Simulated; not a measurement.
**A computed series for NaMgF3: pressure series**

Consider NaMgF₃ in the cubic perovskite structure (space group Pm-3m, No. 221; a = 3.955 Å; a cell from a computed database, its experimental status unchecked).

Cell and atoms are relaxed at each pressure.

The values are results of DFT with PBE, PAW potentials and a 420 eV plane-wave cutoff, no spin-orbit coupling, not measurements.

Notes on the quantities. enthalpy: H = E + PV relative to the base's energy.

```tsv
variant	band gap	smallest direct gap	electron mass	enthalpy
base	5.92 eV	6.36 eV	0.55 mₑ (at Γ)	–
pressure −2 GPa	5.78 eV	6.21 eV	0.55 mₑ (at Γ)	-0.16 eV/atom
pressure −1 GPa	5.85 eV	6.29 eV	0.55 mₑ (at Γ)	-0.08 eV/atom
pressure 3 GPa	6.11 eV	6.56 eV	0.55 mₑ (at Γ)	+0.23 eV/atom
pressure 7 GPa	6.33 eV	6.79 eV	0.55 mₑ (at Γ)	+0.52 eV/atom
pressure 15 GPa	6.69 eV	7.17 eV	0.55 mₑ (at Γ)	+1.06 eV/atom
pressure 30 GPa	7.22 eV	7.72 eV	0.56 mₑ (at Γ)	+2.01 eV/atom
pressure 50 GPa	7.77 eV	8.29 eV	0.56 mₑ (at Γ)	+3.15 eV/atom
pressure 100 GPa	8.78 eV	9.31 eV	0.57 mₑ (at Γ)	+5.68 eV/atom
```

Load acts through the strain it causes; cell and atoms are relaxed under it. Effective masses come from finite differences of ±0.01 Å⁻¹. No phonon test of stability was made. Competing high-pressure phases were not computed. Many cubic perovskites are stable only at high temperature; tilts and polar distortions were not tested.
